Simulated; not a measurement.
Step 3 of the relaxation of Mn on the Si site in 4H silicon carbide, charge 0: positions (Å) and forces (eV/Å). The numbers are results of PBE, PAW (plane waves to 420 eV), not measurements. 2×2×2 shifted k-points, spin-polarised from a moment of 3 μB. The relaxation began from the geometry relaxed at the charge before, with small random moves. Other starts of this defect can end lower.

```
96
Lattice="9.2823 0.0000 0.0000 0.0000 10.7182 0.0000 0.0000 0.0000 10.1293" Properties=species:S:1:pos:R:3:forces:R:3 pbc="T T T"
Mn    -0.0879    -0.0009     4.9943   -0.6823    0.1349   -0.1668
Si    -0.0064    -0.0075    10.1182   -0.0506    0.0196    0.0507
Si     0.0329     1.7985     2.5246    0.0159   -0.0325   -0.0109
Si     0.0122     3.5668     7.5973    0.0028   -0.0766   -0.0992
Si     1.5451     0.8929     7.5618   -0.0698   -0.0983    0.0411
Si     1.6146     2.7076     5.0694    0.2318    0.3440    0.1163
Si     1.5566     2.6774    10.1151   -0.0324   -0.0188   -0.0240
Si     1.5582     4.4706     2.5334   -0.0174   -0.0046    0.0001
C     -0.0165     0.0012     1.9046   -0.1157   -0.0296    0.0977
C      0.0111    -0.0362     6.8977   -0.4482    0.3762    1.1921
C      0.1554     1.8515     4.4183   -1.6872   -0.1373   -0.2314
C      0.0062     3.5694     9.4980    0.0363    0.0167    0.0385
C      1.5360     0.8871     9.4792    0.0201    0.0411    0.1139
C      1.5685     2.6836     1.8800    0.0184    0.0730    0.0142
C      1.5660     2.6787     6.9591   -0.0201    0.1791    0.0916
C      1.5733     4.4924     4.4384   -0.0461   -0.0916   -0.0214
Si     0.0113     5.3536     5.0654    0.0482    0.0576   -0.0458
Si     0.0050     5.3550    10.1324   -0.0561   -0.0087   -0.0052
Si    -0.0076     7.1467     2.5366   -0.0415   -0.0032    0.0317
Si    -0.0211     8.9081     7.5735    0.1004    0.1011    0.0831
Si     1.5464     6.2494     7.5993    0.0099    0.0606   -0.0684
Si     1.5068     8.0779     5.0758    0.1137    0.1231   -0.0963
Si     1.5401     8.0406    10.1332    0.0141    0.0715   -0.0083
Si     1.5376     9.8519     2.5403   -0.0353    0.0078    0.1864
C      0.0066     5.3593     1.9002    0.0171   -0.0206    0.0109
C      0.0031     5.3501     6.9633    0.0080    0.0266    0.0290
C     -0.0122     7.1463     4.4421   -0.1005   -0.0350   -0.0068
C     -0.0062     8.9280     9.4916   -0.0273   -0.0078   -0.0032
C      1.5473     6.2540     9.5045    0.0242   -0.0105    0.0344
C      1.5377     8.0557     1.9143   -0.0106   -0.0337   -0.0517
C      1.5362     8.0395     6.9627    0.0557   -0.1203    0.1025
C      1.5285     9.9459     4.4819    0.9036   -1.6645   -0.9285
Si     3.0904     0.0543     5.0805    0.0009   -0.2358   -0.0467
Si     3.0856     0.0023    10.1233   -0.0093   -0.0209   -0.0170
Si     3.1100     1.7963     2.5275    0.0124   -0.0374    0.0566
Si     3.1075     3.5762     7.5982   -0.0162   -0.0243   -0.0272
Si     4.6347     0.8969     7.6044    0.0212   -0.0714    0.0081
Si     4.6739     2.6844     5.0661   -0.0541    0.0268   -0.0259
Si     4.6480     2.6784    10.1289    0.0248   -0.0138   -0.0083
Si     4.6454     4.4642     2.5316    0.0207    0.0129    0.0408
C      3.0837     0.0100     1.8965    0.0390   -0.0118   -0.0452
C      3.0913     0.0079     6.9641    0.1587   -0.0794    0.1331
C      3.1334     1.8100     4.4347    0.1707    0.0706   -0.0927
C      3.1035     3.5737     9.4984    0.0125    0.0382    0.0235
C      4.6367     0.8926     9.5032   -0.0144    0.0206    0.0373
C      4.6579     2.6786     1.8950   -0.0226    0.0315    0.0214
C      4.6521     2.6780     6.9636    0.0160    0.0001    0.0002
C      4.6414     4.4627     4.4372   -0.0080   -0.0112   -0.0024
Si     3.1004     5.3810     5.0665   -0.0012    0.0649   -0.0370
Si     3.0966     5.3612    10.1300    0.0184   -0.0275    0.0234
Si     3.0849     7.1554     2.5374    0.0262    0.0045    0.0388
Si     3.0863     8.9307     7.5998   -0.0319    0.1047   -0.0862
Si     4.6419     6.2486     7.5994    0.0315    0.0147   -0.0224
Si     4.6209     8.0402     5.0663    0.0531    0.0327   -0.0455
Si     4.6354     8.0362    10.1324    0.0221    0.0078    0.0154
Si     4.6254     9.8272     2.5333    0.0181   -0.0118    0.0648
C      3.0994     5.3670     1.9003   -0.0039   -0.0192   -0.0250
C      3.0962     5.3628     6.9634    0.0095   -0.0272    0.0385
C      3.0658     7.1788     4.4408    0.0397   -0.1013   -0.0010
C      3.0877     8.9318     9.5034    0.0117   -0.0154    0.0209
C      4.6437     6.2504     9.5035   -0.0008   -0.0072   -0.0135
C      4.6341     8.0393     1.9022   -0.0059   -0.0074   -0.0217
C      4.6314     8.0367     6.9651   -0.0009   -0.0425    0.0086
C      4.5913     9.8298     4.4380    0.1404    0.0360    0.0124
Si     6.1500    -0.0207     5.0777   -0.0587   -0.0264   -0.0384
Si     6.1832    -0.0061    10.1220    0.0238   -0.0023    0.0199
Si     6.2045     1.7790     2.5323   -0.0833   -0.0184   -0.0302
Si     6.1994     3.5636     7.5957    0.0346   -0.0442   -0.0201
Si     7.7283     0.8755     7.5734    0.1578   -0.0191   -0.0833
Si     7.7938     2.6499     5.0520   -0.0788    0.1229    0.1486
Si     7.7434     2.6731    10.1238    0.0209   -0.0361   -0.0556
Si     7.7439     4.4600     2.5326   -0.0260    0.0608   -0.0234
C      6.1747    -0.0060     1.8914    0.0999    0.0894    0.0510
C      6.1699    -0.0100     6.9746    0.0098    0.0040   -0.0884
C      6.2143     1.7743     4.4378    0.2417   -0.1069   -0.0138
C      6.1970     3.5653     9.4991   -0.0131    0.0109    0.0166
C      7.7363     0.8832     9.4859   -0.0299    0.0286    0.0493
C      7.7505     2.6757     1.8951    0.0220   -0.0589    0.0840
C      7.7509     2.6668     6.9572    0.0182   -0.0016   -0.0530
C      7.7509     4.4495     4.4358   -0.0214    0.0306    0.0019
Si     6.1865     5.3313     5.0671   -0.0223    0.0104   -0.0432
Si     6.1895     5.3520    10.1293    0.0361   -0.0114    0.0293
Si     6.1773     7.1316     2.5358    0.0164    0.0428    0.0553
Si     6.1791     8.9194     7.6020   -0.0340    0.0329    0.0134
Si     7.7333     6.2308     7.6045   -0.0104    0.0068    0.0337
Si     7.6937     7.9817     5.0836   -0.0439   -0.3550    0.0239
Si     7.7304     8.0300    10.1232   -0.0246   -0.0061    0.0488
Si     7.7028     9.8008     2.5473   -0.0573   -0.1354    0.0495
C      6.1917     5.3505     1.8971    0.0004   -0.0173   -0.0147
C      6.1881     5.3451     6.9643    0.0000    0.0039    0.0360
C      6.1497     7.0974     4.4404    0.0757    0.0192    0.0247
C      6.1819     8.9250     9.5037    0.0000    0.0016   -0.0212
C      7.7369     6.2411     9.5057    0.0089   -0.0148   -0.0321
C      7.7238     8.0226     1.8906    0.0837    0.0626    0.0176
C      7.7172     8.0083     6.9779   -0.0449    0.0044   -0.0853
C      7.5591     9.6684     4.4488    0.8401    1.3826   -0.5941
```

The cell's energy here lies 0.40 eV above the relaxed end, reached after 6 steps.
